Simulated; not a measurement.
## Response to strain in BaTiO3

The parent structure is BaTiO₃ (space group P4mm, No. 99; a = 3.985 Å, c = 4.204 Å). Axes: x, y, z lie along a, b, c of the conventional cell.

Strains are applied to the cell and any free atomic positions relax; under biaxial strain the out-of-plane vector relaxes too; under stress the whole cell relaxes.

Level of theory: PBE, PAW, cutoff 420 eV, spin-orbit coupling left out, earlier PAW set.

Notes on the quantities. energy relative to the base: free energy F.

```csv
variant,band gap,energy relative to the base,gap character
base,1.85 eV,0 meV/atom,"indirect, A → Γ"
"biaxial strain −4.36 %, plane normal [001], relaxed out of plane",1.95 eV,…,"indirect, A → Γ"
"biaxial strain −0.74 %, plane normal [001], relaxed out of plane",1.87 eV,+1.0 meV/atom,"indirect, A → Γ"
"biaxial strain +2.06 %, plane normal [001], relaxed out of plane",1.80 eV,+8.2 meV/atom,"indirect, A → Γ"
"biaxial strain +4.12 %, plane normal [001], relaxed out of plane",1.74 eV,…,"indirect, A → Γ"
isotropic strain +3.88 %,1.74 eV,+60 meV/atom,"indirect, A → Γ"
"uniaxial stress, 1 GPa compression along z",1.84 eV,+0.6 meV/atom,"indirect, A → Γ"
"uniaxial stress, 3 GPa compression along x",1.87 eV,+2.1 meV/atom,"indirect, R → Γ"
```

**Question.** Complete the table.

**Answer.** 
- biaxial strain −4.36 %, plane normal [001], relaxed out of plane, energy relative to the base: +27 meV/atom
- biaxial strain +4.12 %, plane normal [001], relaxed out of plane, energy relative to the base: +32 meV/atom

Stability under load was not tested beyond the relaxation. All final runs are without spin polarisation. k-point labels follow each cell's own Brillouin zone.
